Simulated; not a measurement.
# BaTiO3: point defects

Take a 20-atom supercell of BaTiO$_{3}$ (space group P4mm, No. 99; a = 3.985 Å, c = 4.204 Å) at its relaxed geometry as the base.

One neutral defect a cell, atoms relaxed at fixed cell.

Method: PBE (PAW, without spin-orbit coupling), earlier PAW set.

| change | gap of the supercell | largest displacement of a host atom from its site in the perfect cell | total moment of the cell | pressure |
|---|---|---|---|---|
| perfect supercell | 1.85 eV | – | – | 0.0 GPa |
| Y on a Ba site, symmetric start | zero | 0.36 Å | 0.1 μB | -2.2 GPa |
| Ti vacancy, symmetric start | zero | 0.35 Å | 4.0 μB | 3.3 GPa |
| Ba on a Ti site (antisite) | 2.81 eV | 1.62 Å | 0.0 μB | 14.5 GPa |
| Sc on a Ti site, symmetric start | zero | 0.18 Å | 0.0 μB | 3.4 GPa |
| Ba vacancy | zero | … | … | … |

Q: Complete the table.

A: 
- Ba vacancy, largest displacement of a host atom from its site in the perfect cell: 0.06 Å
- Ba vacancy, total moment of the cell: 2.0 μB
- Ba vacancy, pressure: -1.6 GPa

The magnetic state is the one reached from the starting moments; the real material's order can differ, and small cells can't hold many antiferromagnetic ones. In so small a cell the defect repeats every few ångströms: this is an ordered compound, not a dilute defect. A case with no gap was solved on a k-mesh chosen for an insulator, which is coarse for it. Defects with a symmetric start kept the site's symmetry and may sit on a saddle; the others started slightly shaken. Starting moments died away, wholly or in part, for Y on a Ba site, Ba on a Ti site (antisite) and Sc on a Ti site; another magnetic solution may exist. No Hubbard U is applied, and correlation can decide whether such a compound is a metal. Spin-polarised in the final run: Y on a Ba site, Ti vacancy, Ba on a Ti site (antisite), Sc on a Ti site and Ba vacancy; the other runs are not.
